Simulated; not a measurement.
A working input for Tm (P6_3/mmc, 2 atoms in the cell) (DFT, PBE, plane waves, default PAW files):

Input:
```yaml
crystal:
  lattice:
    - [3.509429, 0.000000, 0.000000]
    - [-1.754715, 3.039255, 0.000000]
    - [0.000000, 0.000000, 5.405031]
  atoms:
    - { symbol: Tm, position: [0.333333, 0.666667, 0.250000], spin: 2.0 }
    - { symbol: Tm, position: [0.666667, 0.333333, 0.750000], spin: 2.0 }
kpoints:
  mp_grid: { grid: [7, 7, 4] }
hamiltonian:
  xc: pbe
  pseudopotentials: { kind: paw }
magnetization:
  spin_polarized: true
scf:
  occupations: { method: cold, width: 0.05 eV }
output:
  forces: true
  eigenvalues: true
  stress: true
```

The run converged in 29 iterations: free energy E − TS (on the zero of these files) -25822.9173 eV; Fermi level (on the code's own zero) 13.11 eV; pressure 4.89 GPa; size of the cell's spin moment 2.19 μB. Each of these slips is then made, one at a time:

(1)
```diff
-    - { symbol: Tm, position: [0.333333, 0.666667, 0.250000], spin: 2.0 }
-    - { symbol: Tm, position: [0.666667, 0.333333, 0.750000], spin: 2.0 }
+    - { symbol: Tm, position: [0.333333, 0.666667, 0.250000] }
+    - { symbol: Tm, position: [0.666667, 0.333333, 0.750000] }
```

(2)
```diff
-    - [3.509429, 0.000000, 0.000000]
-    - [-1.754715, 3.039255, 0.000000]
-    - [0.000000, 0.000000, 5.405031]
+    - [6.631860, 0.000000, 0.000000]
+    - [-3.315931, 5.743360, 0.000000]
+    - [0.000000, 0.000000, 10.214028]
```

(3)
```diff
+  max_iter: 40
+  convergence: { dr2_threshold: 1.0e-22 eV }
```

Problem. How does each altered input end?

Solution. 
(1) A spin-polarised run without starting moments. The run converged in 30 iterations, and against the sound input the free energy hardly moves (within 1 meV/atom), the pressure stays at 4.89 GPa and the size of the net moment stays at 1.10 μB/atom.

(2) Cell lengths in the wrong unit (bohr against Å). The run converged in 34 iterations without an error; against the sound input the free energy goes up by 1.69 eV/atom, the pressure goes from 4.89 to -0.29 GPa and the size of the net moment goes from 1.10 to 1.00 μB/atom.

(3) A threshold far tighter than needed, beside a limit on iterations. The run ended unconverged after 40 iterations.
```
did not converge after 40 iterations: dr2 = 2.58e-13 (threshold 1.00e-22), under the density mixer `msr1`, which `scf.mixing.algorithm: auto` chose by the deck's other keys (type `scf.mixing.algorithm: msr1` to keep it); raise `scf.max_iter`, which need not help a stalled SCF, or adjust the mixing (`scf.mixing`) or, under a smearing, its width (`sc [...]
```

The starting cell comes from a database of computed structures (which also holds hypothetical and non-ambient phases and stackings), without a prior relaxation at this level. Its lattice was rescaled by a random factor within 2.5 % of one. The magnetic order is the one reached from the typed start; others were not searched systematically. With U or open f shells several self-consistent states can exist. The f electrons are in the valence without U or exact exchange, which can misplace them near the Fermi level. Spin-orbit terms, which matter for f shells, are left out. In the base run, with a pressure of about 5 GPa the cell is away from its equilibrium volume at this level. The program's pressure includes its estimate of the finite-basis (Pulay) stress.

Left out of this page: 4 runs of the series with a known weakness of the program.
